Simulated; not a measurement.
The reference is CaS in the rock salt structure (space group Fm-3m, No. 225).

```yaml
crystal:
  lattice:
    - [0.00000, 2.85601, 2.85601]
    - [2.85601, 0.00000, 2.85601]
    - [2.85601, 2.85601, 0.00000]
  atoms:
    - { symbol: Ca, position: [0.00000, 0.00000, 0.00000] }
    - { symbol: S, position: [0.50000, 0.50000, 0.50000] }
```

Cartesian axes are those of the cell as printed.

Calculations: PBE, scalar-relativistic without spin-orbit coupling.

For the base:

* **Volume per atom**: 23.30 Å³
* **Band gap**: 2.38 eV
* **Electron mass**: 1.4 mₑ along k, 0.31 mₑ across (at X)

Now apply this change: tensile biaxial strain of 2.50 % in the plane normal to [001], as in epitaxy on a mismatched substrate; the out-of-plane cell vector and the atoms relax.

Question: What does the calculation give for the energy relative to the base after the change?

Answer: The energy rises by 11 meV/atom.

Question: Predict the new volume per atom.

Answer: The volume per atom grows by 0.95 Å³ (23.30 Å³ → 24.25 Å³).

Question: Estimate the effect on the band gap.

Answer: The band gap grows by 0.06 eV to 2.44 eV.

Question: What happens to the electron mass?

Answer: The electron mass changes from 1.4 mₑ along k, 0.31 mₑ across (at X) to 1.4 mₑ along k, 0.33 mₑ across (at X).

Effective masses come from finite differences of ±0.01 Å⁻¹. Along k means along the line from Γ to the band edge. Semilocal Kohn–Sham gaps tend to fall short of experiment. Stability against distortions was not tested.
